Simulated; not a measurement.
Starting structure for a constructed model of the (110) surface of bcc Ta, p(2x2) layer of Bi, one a cell, on the site that continues the host's stacking (bottom of the slab: a bare face, its two planes held).

```xyz
25
Lattice="5.7487 0.0000 0.0000 -1.9162 5.4200 0.0000 0.0000 0.0000 31.0000" Properties=species:S:1:pos:R:3 pbc="T T T"
Ta     0.9581     1.3550     8.2065
Ta     0.0000     4.0650     8.2065
Ta     3.8325     1.3550     8.2065
Ta     2.8744     4.0650     8.2065
Ta     1.9162     2.7100    10.5535
Ta     2.8744     0.0000    10.5535
Ta    -0.9581     2.7100    10.5535
Ta     0.0000     0.0000    10.5535
Ta     2.8744     4.0650    12.9004
Ta     3.8325     1.3550    12.9004
Ta     0.0000     4.0650    12.9004
Ta     0.9581     1.3550    12.9004
Ta     0.0000     0.0000    15.2473
Ta    -0.9581     2.7100    15.2473
Ta     2.8744     0.0000    15.2473
Ta     1.9162     2.7100    15.2473
Ta     0.9581     1.3550    17.5942
Ta     0.0000     4.0650    17.5942
Ta     3.8325     1.3550    17.5942
Ta     2.8744     4.0650    17.5942
Ta     1.9162     2.7100    19.9411
Ta     2.8744     0.0000    19.9411
Ta    -0.9581     2.7100    19.9411
Ta     0.0000     0.0000    19.9411
Bi     2.8744     4.0650    22.7935
```

Method: PBE (plane waves to 420 eV, PAW).

Model: 25-atom slab, 14.6 Å thick at the start, 7x7x1 mesh, Fermi-Dirac 0.1 eV, dipole correction, 8 atoms held, the rest relaxed; start symmetry kept, larger cells not searched; no spin, no spin-orbit, no U. Held atoms (counted from 1): 1, 2, 3, 4, 5, 6, 7, 8.

Question: Which atoms move most when this structure relaxes, how far, and what energy is gained?

Answer: the energy falls by 0.98 eV. It is one candidate, not shown to be the stable structure of the face. Moves over a fifth of the largest (Å, atoms counted from 1):

```tsv
atom	Δx	Δy	Δz
Bi25	0.00	0.00	-0.63
Ta21	-0.07	-0.10	-0.07
Ta24	0.07	0.10	-0.07
```

Path of the relaxation:

```tsv
step	E − E_final (eV)	largest force component (eV/Å)
1	0.984	2.585
2	0.465	2.016
3	0.131	0.910
4	0.012	0.153
5	0.001	0.050
6	0.000	0.007
```
